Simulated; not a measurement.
Levels about the gap of amorphous Sn18O36 (54 atoms in a cell of 787 Å³, 5.72 g/cm³; zone centre alone, so wide bands show as single levels with stretches between that a denser mesh fills), at the geometry that PBE relaxed, where it gives -0.7 GPa on a denser mesh. The participation number counts the atoms over which a state spreads; weights are charges in smoothed Voronoi cells. The levels come from a single point, so bond lengths are those of that geometry. Method of the levels: PBE, scalar-relativistic without spin-orbit coupling. Sampling: the zone centre alone; Fermi-Dirac width 0.02 eV; no spin polarisation. At PBE the levels at the filled edge of the gap are localised (band-tail or defect states), and the nearest spread-out levels lie 1.0 eV apart at the zone centre.

It comes from a melt-quench run on a machine-learned potential (CHGNet), relaxed afterwards by DFT. O atoms were pushed apart under 1.9 Å during the dynamics, to hinder bonds among them. It is the lowest in DFT energy of 2 quenches. It is a model cell: composition and starting density were chosen by hand, and all elements were melted together. No dispersion term was used. A short ab initio anneal came between quench and relaxation. Its density started from a set value of 5.72 and ended at 5.72 g/cm³. Cooling (nominally 84 K/ps over its main leg) ran many orders faster than in experiment, which tends to leave more defects and strain. Values belong to this one cell and scatter from quench to quench. The volume was held where the preparation left it, at a PBE pressure of -0.7 GPa (tension). Stress components on the final sampling reach 4.1 GPa.

```tsv
E - E(highest filled), eV	filling	participation number	largest on	weight O	weight Sn
-0.32	filled	20.1	O, 3 neighbours	0.97	0.03
-0.27	filled	13.0	O, 2 neighbours	0.97	0.03
-0.22	filled	7.4	O, 2 neighbours	0.97	0.03
-0.11	filled	5.2	O, 2 neighbours	0.97	0.03
-0.07	filled	6.3	O, 3 neighbours	0.97	0.03
-0.02	filled	5.9	O, 3 neighbours	0.97	0.03
0.00	filled	7.4	O, 2 neighbours	0.97	0.03
0.72	empty	48.4	O, 3 neighbours	0.64	0.36
2.89	empty	26.7	Sn, 5 neighbours	0.62	0.38
3.37	empty	34.1	Sn, 5 neighbours	0.61	0.39
3.44	empty	29.0	Sn, 6 neighbours	0.61	0.39
3.65	empty	35.7	Sn, 5 neighbours	0.63	0.37
3.75	empty	26.5	Sn, 5 neighbours	0.62	0.38
3.92	empty	31.2	Sn, 6 neighbours	0.61	0.39
```

Most localised among these is the filled level at -0.11 eV, on a O atom, which has 2 neighbours (Sn 2.02 Å, Sn 2.04 Å).
